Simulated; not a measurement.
MgB2, response to strain

Start from MgB2 (space group P6/mmm, No. 191; a = 3.0640 Å, c = 3.4977 Å; relaxed with 0.1 eV smearing). Axes: x lies along a and z along c of the hexagonal cell.

Strains are applied to the cell and any free atomic positions relax; under biaxial strain the out-of-plane vector relaxes too.

All numbers come from PBEsol, without spin-orbit coupling.

```tsv
biaxial strain, plane normal [001], relaxed out of plane (%)	out-of-plane strain (%)
0	0.00
0.5	-0.14
1	?
1.5	-0.44
2	-0.60
2.5	-0.76
3	-0.92
```

Problem. Fit ε⊥ = −νε + γε² (strains in %) to the rows shown and predict the withheld row.

Solution. Least squares on the printed values gives ν = 0.28 (the biaxial Poisson response) and γ = -0.009 (largest residual 0.00 %); this predicts -0.29 %, and the run gives -0.29 %, in agreement.

Whether these cells are dynamically stable was not tested. The final runs are not spin-polarised.
